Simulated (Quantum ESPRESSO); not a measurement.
Troubleshooting Quantum ESPRESSO: a failed run on SiO₂ (P4_2/mnm, 6 atoms in the cell). The aim is a self-consistent single point with DFT, PBEsol, plane waves, PSlibrary PAW (PBE) pseudopotentials.

Input:

```fortran
&CONTROL
    calculation = 'scf',
    outdir = './tmp',
    pseudo_dir = './',
    verbosity = 'high',
    tprnfor = .true.,
    tstress = .true.,
/
&SYSTEM
    ibrav = 0,
    celldm(1) = 8.0955262467,
    nat = 6,
    ntyp = 2,
    ecutwfc = 55,
    ecutrho = 330,
    occupations = 'fixed',
    nbnd = 22,
    input_dft = 'pbesol',
/
&ELECTRONS
    conv_thr = 1.0d-9,
/
ATOMIC_SPECIES
Si    28.0850  Si.pbe-n-kjpaw_psl.1.0.0.UPF
O     15.9990  O.pbe.UPF
ATOMIC_POSITIONS {crystal}
Si    0.5000000000    0.5000000000    0.5000000000
Si    0.0000000000    0.0000000000    0.0000000000
O     0.6931600000    0.6931600000    0.0000000000
O     0.3068400000    0.3068400000    0.0000000000
O     0.8068400000    0.1931600000    0.5000000000
O     0.1931600000    0.8068400000    0.5000000000
K_POINTS {automatic}
4 4 6  0 0 0
CELL_PARAMETERS {alat}
   1.0000000000     0.0000000000     0.0000000000
   0.0000000000     1.0000000000     0.0000000000
   0.0000000000     0.0000000000     0.6362820637
```

Output (repeated stretches shortened):

```
 %%%%%%%%%%%%%%%%%%%%%%%%%%%%%%%%%%%%%%%%%%%%%%%%%%%%%%%%%%%%%%%%%%%%%%%%%%%%%%
     Error in routine readpp (1):
     file ./O.pbe.UPF not found
 %%%%%%%%%%%%%%%%%%%%%%%%%%%%%%%%%%%%%%%%%%%%%%%%%%%%%%%%%%%%%%%%%%%%%%%%%%%%%%

     stopping ...
```

Read the log: what does the program object to, and what is the fix?

The fault is a potential or basis that cannot be found. The input names a file or set that is not where the program looks, or that does not exist under that name. To fix it, correct the name or place the file. The program stopped before any SCF iteration.

The sound input it was made from differs as follows (other fixes are possible):
```diff
-O     15.9990  O.pbe.UPF
+O     15.9990  O.pbe-n-kjpaw_psl.0.1.UPF
```

With that input, the run converged in 8 iterations: free energy E − TS -3492.4724 eV; top of the valence band (on the code's own zero) 9.37 eV; gap on the k-point mesh 4.38 eV; pressure -16.13 GPa; largest force (vector length) 0.262 eV/Å (DFT, PBEsol, plane waves, PSlibrary PAW (PBE) pseudopotentials).

On the sound input: the starting cell comes from a database of computed structures (which also holds hypothetical and non-ambient phases and stackings), without a prior relaxation at this level. Its lattice was rescaled by a random factor within 2.5 % of one. With a pressure of about -16 GPa the cell is away from its equilibrium volume at this level.
